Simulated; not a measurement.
An ideal cubic perovskite cell is held by its symmetry; such compounds can tilt or shift off centre at room temperature. The starting structures come from a database of crystals and need not be the phases stable at ambient conditions.

```xyz
5
Lattice="4.2089 0.0000 0.0000 0.0000 5.9523 0.0000 0.0000 2.9762 2.9762" Properties=species:S:1:pos:R:3 pbc="T T T"
Zr     0.0000     0.0000     0.0000
Pb     2.1045     2.9762     0.0000
O      0.0000     4.4642     1.4881
O      0.0000     1.4881     1.4881
O      2.1045     0.0000     0.0000
```

Space group of this cell: Pm-3m, cubic perovskite. The cell is taken as given; by r2SCAN its mean pressure is -5.6 GPa.

The current runs along the normal of the first two printed vectors, the (110) plane. All runs by the program, plane waves and PAW, without spin-orbit coupling; the base is r2SCAN.

```tsv
run	mean pressure (GPa)	gap (eV)	mid-gap κ (1/Å)
base	-5.6	2.73	0.226
all lengths scaled by 0.98	4.5	?	?
all lengths scaled by 1.02	-13.2	2.54	0.226
lda in place of r2scan	-11.2	2.17	0.197
lengths across the current scaled by 0.98, ions clamped	0.9	?	?
lengths across the current scaled by 1.02, ions clamped	-10.8	2.57	0.221
lengths along the current scaled by 0.97, ions clamped	-0.8	?	?
lengths along the current scaled by 1.03, ions clamped	-9.6	2.53	0.233
pbesol in place of r2scan	-7.4	2.19	0.198
```

Complete the blanks.


- all lengths scaled by 0.98, gap (eV): 2.90
- all lengths scaled by 0.98, mid-gap κ (1/Å): 0.224
- lengths across the current scaled by 0.98, ions clamped, gap (eV): 2.80
- lengths across the current scaled by 0.98, ions clamped, mid-gap κ (1/Å): 0.230
- lengths along the current scaled by 0.97, ions clamped, gap (eV): 2.77
- lengths along the current scaled by 0.97, ions clamped, mid-gap κ (1/Å): 0.216
